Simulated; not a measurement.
By PBEsol, the system below comes out a metal.

Crystal: VN (Fm-3m, rock salt, 2 atoms a cell, 8.5 Å³ an atom); planes in its conventional cell. Started with a moment on V, the runs converged to a non-magnetic state.

These are PBEsol (plane waves, PAW) values and carry that method's errors.

Ballistic conductance counts the channels of both spins, as a mean over 0.1 eV about the Fermi level; spin-orbit coupling is left out.

```json
[
 {"plane": "(110)", "area (Å²)": "11.8", "G/A (10¹⁵ S/m²)": "1.9"},
 {"plane": "(111)", "area (Å²)": "7.2", "G/A (10¹⁵ S/m²)": "[?]"},
 {"plane": "(001)", "area (Å²)": "8.3", "G/A (10¹⁵ S/m²)": "[?]"}
]
```

Complete the blanks.


- (111), G/A (10¹⁵ S/m²): 2.0
- (001), G/A (10¹⁵ S/m²): 1.7
